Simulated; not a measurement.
**Carrier properties of AlP (F-43m)**

Consider the following.

```
AlP
1.0
    0.00000     2.73920     2.73920
    2.73920     0.00000     2.73920
    2.73920     2.73920     0.00000
Al P
1 1
Direct
  0.00000   0.00000   0.00000
  0.75000   0.75000   0.75000
```

The numbers are results of r2SCAN with spin-orbit coupling, rigid bands (plane waves, PAW), not measurements. Cell: cell and atoms relaxed with r2SCAN.

```json
{
  "band_gap": "1.91 eV",
  "electron conductivity mass (300 K, dilute)": "0.34 mₑ",
  "hole conductivity mass (300 K, dilute)": "0.69 mₑ",
  "effective density of states N_c (300 K)": "1.8e19 cm⁻³",
  "effective density of states N_v (300 K)": "5.7e19 cm⁻³",
  "density_of_states_mass_electrons": "0.79 mₑ",
  "density_of_states_mass_holes": "1.72 mₑ",
  "Seebeck coefficient, n-type 1e19 cm⁻³, 300 K": "-264 μV/K",
  "best n-type power factor at 300 K for τ = 10 fs (best axis; densities from 1e16 to 1e21 cm⁻³ tried, whether or not they can be reached)": "7.9 μW/(cm·K²) at 1e20 cm⁻³",
  "Seebeck coefficient, p-type 1e19 cm⁻³, 300 K": "397 μV/K",
  "best p-type power factor at 300 K for τ = 10 fs (best axis; densities from 1e16 to 1e21 cm⁻³ tried, whether or not they can be reached)": "22 μW/(cm·K²) at 3e20 cm⁻³"
}
```

Rigid bands; masses and Seebeck coefficients take one relaxation time τ for all states and one kind of carrier; polarons and phonon drag are left out.
